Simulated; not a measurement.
# C, response to strain

Consider C in the diamond structure (space group Fd-3m, No. 227).

```yaml
crystal:
  lattice:
    - [0.00000, 1.76587, 1.76587]
    - [1.76587, 0.00000, 1.76587]
    - [1.76587, 1.76587, 0.00000]
  atoms:
    - { symbol: C, position: [0.00000, 0.00000, 0.00000] }
    - { symbol: C, position: [0.25000, 0.25000, 0.25000] }
```

Cartesian axes are those of the cell as printed.

Strains are applied to the cell and any free atomic positions relax; under biaxial strain the out-of-plane vector relaxes too.

Computed with DFT with LDA, PAW potentials and a 420 eV plane-wave cutoff, no SOC.

Candidates:
(a) biaxial strain −0.83 %, plane normal [111], relaxed out of plane
(b) biaxial strain −1.25 %, plane normal [111], relaxed out of plane
(c) biaxial strain +2.50 %, plane normal [111], relaxed out of plane
(d) biaxial strain +0.83 %, plane normal [111], relaxed out of plane

Notes on the quantities. in-plane stress: mean in-plane stress (compression positive).

Q: Order them by in-plane stress, lowest first.

A: (c) biaxial strain +2.50 %, plane normal [111], relaxed out of plane (-29.5 GPa), (d) biaxial strain +0.83 %, plane normal [111], relaxed out of plane (-10.6 GPa), (a) biaxial strain −0.83 %, plane normal [111], relaxed out of plane (+11.4 GPa), (b) biaxial strain −1.25 %, plane normal [111], relaxed out of plane (+17.5 GPa)

Whether these cells are dynamically stable was not tested.
